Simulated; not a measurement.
The slab is beta-cristobalite SiO2(111) with single silanols, 2x2 cell, lowest Si atoms H-capped and held; cell 10.3 x 10.3 Å at 60°; in-plane lattice constant set by hand; about 7 Å thick over the host's atoms, 24 atoms held. These are PBE-D3(BJ) (plane waves to 420 eV, PAW) values and carry that method's errors. k mesh 1 x 1 x 1. The slab states were run without spin polarisation. No spin-orbit coupling. No Hubbard U. Results hold for this slab, coverage and mesh. Energies are static: no zero-point or thermal part. Each state was relaxed from one prepared geometry.

End state of this step: TaCl5 exchanges a ligand with a surface O-H group and HCl forms. Atoms near the product:

```
atom     x (Å)  y (Å)   z (Å)
------  ------  -----  ------
Si(4)    2.262  4.541   7.620
O(27)    3.345  5.645   7.130
O(29)    5.927  5.219   7.496
O(48)    4.830  8.487   9.140
O(50)    7.690  4.237   9.202
H(51)    3.787  4.986  10.248
O(52)    2.583  4.252   9.204
H(53)    1.896  3.800   9.731
Ta(a0)   8.553  3.747  10.752
Cl(a1)   4.663  5.472  11.105
Cl(a2)   7.626  4.429  12.705
Cl(a3)  10.570  2.529  10.650
Cl(a4)   9.947  5.654  10.705
Cl(a5)   7.513  1.680  10.850
```

Q: What energy does it take to move HCl into the gas, one a cell, with the surface relaxed behind it, and what are its closest contacts before it leaves?

A: 0.37 eV. Its closest contacts to the rest of the cell: H(51)...O(52) 1.75 Å, H(51)...H(53) 2.29 Å, H(51)...Si(4) 3.07 Å.

Here TaCl5 is the monomer. The cristobalite slab is an idealised model of a hydroxylated silica surface, not a relaxed bulk phase.
